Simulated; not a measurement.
The reference is TiAl (space group P4/mmm, No. 123; a = 2.824 Å, c = 4.075 Å; relaxed with 0.1 eV smearing). Axes: x, y, z lie along a, b, c of the conventional cell.

(Cell as relaxed with PBE.)

Levels (PAW, earlier PAW set): PBE (420 eV, spin-orbit coupling left out); r2SCAN (500 eV, no SOC).

Each level relaxes its own structure.

```
base                      PBE    r2SCAN
-------------------  --------  --------
volume per atom      16.25 Å³  16.07 Å³
lattice parameter a  282.4 pm  281.3 pm
band gap                 zero      zero
```

It is then changed as follows: biaxial strain −0.72 %, plane normal [001], relaxed out of plane (Cartesian); in-plane vectors clamped, the third vector and the atoms free.

```csv
quantity,PBE,r2SCAN
mean in-plane stress (compression positive),+1.3 GPa,(withheld)
shortest interatomic distance,280.4 pm,279.2 pm
```

### Question
Predict the withheld r2SCAN stress.

### Answer

- mean in-plane stress (compression positive), r2SCAN: +1.4 GPa

PBE's in-plane stress lies 0.1 GPa below r2SCAN's; PBE's shortest interatomic distance lies 1.11 pm above r2SCAN's (0.4 %). Neither level is exact; r2SCAN is the comparison here, not a measurement.

Whether these cells are dynamically stable was not tested. The final runs are not spin-polarised.
